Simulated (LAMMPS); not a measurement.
System: a symmetric tilt boundary about [1-10] in Cu (fcc), boundary plane (223) of one grain on (-2-23) of the other.

Model: classical force field (static), pair style eam/alloy, file CuNi.eam.alloy (LAMMPS).

```
Quantity                                                        Value
------------------------------------  -------------------------------
boundary energy (lowest found)                             0.642 J/m²
excess volume                                                  0.10 Å
Σ                                                                  17
rotation about the axis                                       86.63 °
disorientation (full cubic symmetry)                          61.93 °
largest excess energy of an atom                              0.14 eV
lattice constant at 0 K                                       3.615 Å
cost                                  around 2.5 core-minutes (rough)
```

Potential: file CuNi.eam.alloy of the LAMMPS distribution; its header cites Onat and Durukanoglu, J Phys Cond Matt, 26, 035404 (2014).
